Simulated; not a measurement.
**A computed series for InN: response to strain**

The reference is InN in the wurtzite structure (space group P6_3mc, No. 186).

```yaml
crystal:
  lattice:
    - [3.58053, 0.00000, 0.00000]
    - [-1.79026, 3.10083, 0.00000]
    - [0.00000, 0.00000, 5.78779]
  atoms:
    - { symbol: In, position: [0.66667, 0.33333, 0.50197] }
    - { symbol: In, position: [0.33333, 0.66667, 0.00197] }
    - { symbol: N, position: [0.66667, 0.33333, 0.12323] }
    - { symbol: N, position: [0.33333, 0.66667, 0.62323] }
```

Cartesian axes are those of the cell as printed.

Strains are applied to the cell and any free atomic positions relax; under biaxial strain the out-of-plane vector relaxes too.

Levels (PAW): PBE (420 eV, no spin-orbit coupling); PBEsol (420 eV, no SOC).

The base cell above is that of PBE; each level relaxes its own structures.

Notes on the quantities. pressure: mean of the normal stresses, compression positive.

| case | pressure, PBE | pressure, PBEsol |
|---|---|---|
| biaxial strain −0.79 %, plane normal [001], relaxed out of plane | 1.3 GPa | 1.4 GPa |
| isotropic strain −1.37 % | 5.6 GPa | 6.2 GPa |
| isotropic strain +0.52 % | -1.8 GPa | -2.0 GPa |
| strain tensor (xx, yy, zz, yz, xz, xy) = (−1.12, +0.44, +0.81, +0.63, +0.45, +0.25) % | -0.1 GPa | -0.2 GPa |
| strain tensor (xx, yy, zz, yz, xz, xy) = (+1.51, +0.55, +1.65, +1.40, −0.20, −0.21) % | -4.1 GPa | -4.6 GPa |

The two levels differ by at most about 0.6 GPa. They put the cases in the same order.

A case with no gap was solved on a k-mesh chosen for an insulator, which is coarse for it. No phonon test of stability was made. The final runs are not spin-polarised.
